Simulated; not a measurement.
A computed series for AlN: response to strain

Consider AlN in the zinc blende structure (space group F-43m, No. 216; a = 4.403 Å). Axes: x, y, z lie along the cube axes.

Strains are applied to the cell and any free atomic positions relax.

All numbers come from PBE (PAW, no SOC).

Notes on the quantities. energy relative to the base: free energy F.

```csv
case,energy relative to the base,volume per atom,band gap
base,0 meV/atom,10.67 Å³,3.31 eV
uniaxial strain ε_zz = −3.00 %,+8.5 meV/atom,10.35 Å³,3.16 eV
uniaxial strain ε_zz = −2.50 %,+5.9 meV/atom,10.40 Å³,3.19 eV
uniaxial strain ε_zz = −1.50 %,+2.1 meV/atom,10.51 Å³,3.24 eV
uniaxial strain ε_zz = −1.00 %,+0.9 meV/atom,10.56 Å³,3.26 eV
uniaxial strain ε_zz = +1.00 %,+0.9 meV/atom,10.78 Å³,3.28 eV
uniaxial strain ε_zz = +1.50 %,+2.1 meV/atom,10.83 Å³,3.26 eV
uniaxial strain ε_zz = +2.00 %,+3.7 meV/atom,10.88 Å³,3.24 eV
uniaxial strain ε_zz = +2.50 %,+5.8 meV/atom,10.94 Å³,3.23 eV
uniaxial strain ε_zz = +3.00 %,+8.3 meV/atom,10.99 Å³,3.21 eV
```

Gaps are read on the SCF mesh and a high-symmetry path. Whether these cells are dynamically stable was not tested. This is not the structure that AlN has at room temperature and ambient pressure.
